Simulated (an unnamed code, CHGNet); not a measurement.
## PbI2 (R-3m, No. 166, 6 atoms in the cell; start COD 9009143): equilibrium lattice constant a by level of theory

No measured value is used here.

| level (code) | value (Å) |
|---|---|
| CHGNet-r²SCAN | 4.595 |
| LDA (unnamed code) | 4.465 |
| PBE (unnamed code) | 4.674 |
| PBE-D3(BJ) (unnamed code) | [?] |
| r²SCAN+rVV10 (unnamed code) | 4.559 |

**Question.** What belongs in the gaps?

**Answer.** 
- PBE-D3(BJ) (unnamed code), value (Å): 4.556

Density-functional levels without +SOC have no spin–orbit coupling. CHGNet-r²SCAN, PBE, PBE-D3(BJ): the relaxation could not lower the start's symmetry, so the cell can be a saddle point above a distorted one. Cutoffs differ between the levels. The unnamed code's density-functional and Hartree–Fock values are scalar-relativistic unless marked +SOC, with PAW data made under PBE.

Machine-learned potentials (CHGNet-r²SCAN) are trained on DFT data: a solid inside that data is no test of them.
